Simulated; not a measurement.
Starting structure for Sc on the 1x1 (0001) surface of hexagonal WC (cut with top plane W), one in a 2x2 cell, started at the site 'hollow W-W-W'.

```yaml
crystal:
  lattice:
    - [5.84411, 0.00000, 0.00000]
    - [-2.92206, 5.06115, 0.00000]
    - [0.00000, 0.00000, 28.00000]
  atoms:
    - { symbol: W, position: [0.00000, 0.00000, 0.34912] }
    - { symbol: W, position: [0.00000, 0.50000, 0.34912] }
    - { symbol: W, position: [0.50000, 0.00000, 0.34912] }
    - { symbol: W, position: [0.50000, 0.50000, 0.34912] }
    - { symbol: C, position: [0.33333, 0.16667, 0.39763] }
    - { symbol: C, position: [0.33333, 0.66667, 0.39763] }
    - { symbol: C, position: [0.83333, 0.16667, 0.39763] }
    - { symbol: C, position: [0.83333, 0.66667, 0.39763] }
    - { symbol: W, position: [0.00000, 0.00000, 0.44911] }
    - { symbol: W, position: [0.00000, 0.50000, 0.44911] }
    - { symbol: W, position: [0.50000, 0.00000, 0.44911] }
    - { symbol: W, position: [0.50000, 0.50000, 0.44911] }
    - { symbol: C, position: [0.33333, 0.16667, 0.50000] }
    - { symbol: C, position: [0.33333, 0.66667, 0.50000] }
    - { symbol: C, position: [0.83333, 0.16667, 0.50000] }
    - { symbol: C, position: [0.83333, 0.66667, 0.50000] }
    - { symbol: W, position: [0.00000, 0.00000, 0.55089] }
    - { symbol: W, position: [0.00000, 0.50000, 0.55089] }
    - { symbol: W, position: [0.50000, 0.00000, 0.55089] }
    - { symbol: W, position: [0.50000, 0.50000, 0.55089] }
    - { symbol: C, position: [0.33333, 0.16667, 0.60237] }
    - { symbol: C, position: [0.33333, 0.66667, 0.60237] }
    - { symbol: C, position: [0.83333, 0.16667, 0.60237] }
    - { symbol: C, position: [0.83333, 0.66667, 0.60237] }
    - { symbol: W, position: [0.00000, 0.00000, 0.65088] }
    - { symbol: W, position: [0.00000, 0.50000, 0.65088] }
    - { symbol: W, position: [0.50000, 0.00000, 0.65088] }
    - { symbol: W, position: [0.50000, 0.50000, 0.65088] }
    - { symbol: Sc, position: [0.16667, 0.33333, 0.75660] }
```

All values below come from PBE (plane waves to 420 eV, PAW).

Set-up: 29 atoms, 8.4 Å thick at the start under the adsorbate (thin: gaps and levels are the slab's own); mesh 6x6x1; 0.1 eV smearing; dipole correction on; 12 atoms held, the rest relaxed; start symmetry kept, larger cells not searched; no spin, no spin-orbit, no U, no dispersion correction. Held atoms (counted from 1): 1, 2, 3, 4, 5, 6, 7, 8, 9, 10, 11, 12.

**Question.** Which atoms move most when this structure relaxes, how far, and what energy is gained?

**Answer.** the energy falls by 1.35 eV. At the end it is bonded to 3 W. In PBE it is, or lies within 0.03 eV of, the lowest of the starts that converged. Moves over a fifth of the largest (Å, atoms counted from 1):

```
atom    Δx    Δy     Δz
----  ----  ----  -----
Sc29  0.00  0.00  -0.76
```

Path of the relaxation:

```tsv
step	E − E_final (eV)	largest force component (eV/Å)
1	1.352	2.314
2	0.830	2.311
3	0.391	1.851
4	0.106	0.876
5	0.009	0.260
6	0.000	0.034
7	0.000	0.007
```
